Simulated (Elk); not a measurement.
Elk is run on InSb (F-43m, 2 atoms in the cell), and the run fails. The aim is a self-consistent single point with DFT, PBE, all-electron FP-LAPW, Elk's shipped species files, LAPW+lo basis.

Cell that was meant: a = 4.6200 Å, b = 4.6200 Å, c = 4.6200 Å, α = 60.00°, β = 60.00°, γ = 60.00°.

Part of the input:

```
  1

swidth
  0.0

maxscl
  100
```

Output, abridged:

```
│ Elk code version 10.2.4 started │

Error(readinput): swidth too small or negative :    0.000000000
```

Task: Read the log: what does the program object to, and what is the fix?

Result: The fault is a smearing width of zero. The occupation function divides by the width. To fix it, use a small positive width. The program stopped before any SCF iteration.

An input that runs soundly differs in these lines (not the only fix; some lines may just follow from the change or write a value another way):
```diff
-  0.0
+  0.00734986
```

With that input, the run converged in 16 iterations: total energy -336525.1924 eV; Fermi level (on the code's own zero) 4.09 eV (DFT, PBE, all-electron FP-LAPW, Elk's shipped species files, LAPW+lo basis).

On the sound input: the starting cell comes from a database of computed structures (which also holds hypothetical and non-ambient phases and stackings), without a prior relaxation at this level. Its lattice was rescaled by a random factor within 2.5 % of one. Values depend on the basis (sphere radii, cutoffs, local orbitals), which need not be converged. The run gives no clean gap (levels at the Fermi energy touch, overlap or are partly filled at this smearing), which alone does not show that the compound is a metal.
